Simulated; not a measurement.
## SbO₂ (C2/c, No. 15, 12 atoms in the cell; start mp-1819; the measured β-Sb₂O₄ phase, clinocervantite; the α phase, cervantite, is orthorhombic): properties by level of theory

```tsv
level (code)	equilibrium volume per atom (Å³/atom)	formation enthalpy (eV/atom)
LDA	12.37	-1.662
PBE	13.52	-1.307
PBEsol	12.80	-1.412
PBE-D3(BJ)	12.96	-1.395
PBE-D4	12.92	-1.425
```

Caveats: the relaxation could not lower the start's symmetry, so the cell can be a saddle point above a distorted one (LDA, PBE, PBEsol, PBE-D3(BJ), PBE-D4). The program's density-functional and Hartree–Fock values are scalar-relativistic unless marked +SOC, with PAW data made under PBE.

The computed numbers hold no vibrational or temperature effects.

A start named mp-… is a Materials Project structure, which need not be a measured phase.

The program is a code for electronic structure.
